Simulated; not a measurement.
A bare TaN wire along [100], square section, 8 atoms a period, stretched and compressed along its axis from its relaxed period of 4.099 Å, atoms relaxed at each length.

Computed with PBE (plane waves to 420 eV, PAW). Mesh 1×1×14. No spin polarisation, so a magnetic state wasn't tested. Periodic along z alone, with about 11 Å of vacuum beside it. An idealised model, cut from the bulk lattice. It keeps the symmetry and period of its start, so it need not be a minimum against all distortions. Values not marked SOC lack spin–orbit coupling. Buckling under compression is shut out by symmetry and the short period. Energies are free energies at a Fermi–Dirac width of 0.05 eV, from the unstrained cell.

| strain (%) | energy (meV a period) | axial force (nN) |
|---|---|---|
| -3.0 | … | … |
| -1.5 | … | … |
| 0.0 | 0 | -0.01 |
| +1.5 | +64 | +3.29 |
| +3.0 | +245 | +6.01 |
| +6.0 | +852 | +9.61 |

Task: What belongs in the gaps?

Result: 
- -3.0, energy (meV a period): +275
- -3.0, axial force (nN): -7.43
- -1.5, energy (meV a period): +67
- -1.5, axial force (nN): -3.52
